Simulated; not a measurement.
Wall time of one geometry of hexadecane (C₁₆H₃₄) on 1 x GB200 with 34 host threads. Gaussian bases, the program's default integral fits (for RI-MP2, def2-universal-jkfit and cc-pVTZ-RIFIT instead), an otherwise idle machine; small jobs can leave threads idle. Runs that failed, didn't converge or took under half a second are not listed.

```
level/basis         basis functions          asked for   time
------------------  ---------------  -----------------  -----
RI-MP2/cc-pVTZ                  956             energy  1.5 s
PBE/def2-TZVPD                  898  energy and forces  2.1 s
PBE0/def2-TZVPD                 898  energy and forces  2.5 s
r2SCAN/def2-TZVPD               898  energy and forces  2.5 s
wB97M-V/def2-TZVPD              898  energy and forces  3.9 s
CCSD(T)/cc-pVDZ                 394             energy   17 s
```
